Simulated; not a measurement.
We consider L1₀ (CuAu-type) FePd, described by LDA (plane waves, PAW).

Run with plane-wave cutoff 520 eV, 20×20×16 k mesh (along the axes of the cell as run), Fermi–Dirac smearing 0.05 eV, spin-polarised with parallel moments, scalar-relativistic PAW data made under PBE.

Shape and atoms are relaxed at each volume.

Pressure at four volumes; x = ln(V/12.749 Å³). One pressure is withheld.

| V (Å³/atom) | x | P (GPa) |
|---|---|---|
| 12.239 | -0.0408 | ? |
| 12.494 | -0.0202 | 4.67 |
| 12.749 | 0.0000 | 0.00 |
| 13.259 | 0.0392 | -7.84 |

Task: Pass a parabola P(x) through the three rows shown, estimate the bulk modulus and its pressure derivative near zero pressure, and predict the withheld pressure.

Result: Slopes between the rows: (0.00 − (4.67))/(0.0000 − (-0.0202)) = -231.19 and (-7.84 − (0.00))/(0.0392 − (0.0000)) = -200.00 GPa. Their difference over the span 0.0594 is c = 31.19/0.0594 = 525.1 GPa, so P(x) = 4.67 + (-231.19)(x − (-0.0202)) + 525.1 (x − (-0.0202))(x − (0.0000)). At the middle row B = −dP/dx = −[-231.19 + 525.1 × 0.0202] = 220.6 GPa, and B′ = dB/dP = 2c/B = 4.8. At x = -0.0408 the parabola gives 9.87 GPa; the run gives 9.89 GPa. The Birch–Murnaghan fit to the energies at all volumes has B0 = 220 GPa and B′ = 4.8.

Note: the bulk modulus comes from volumes at which shape and atoms were relaxed.

The program is a quantum-chemistry and plane-wave code.
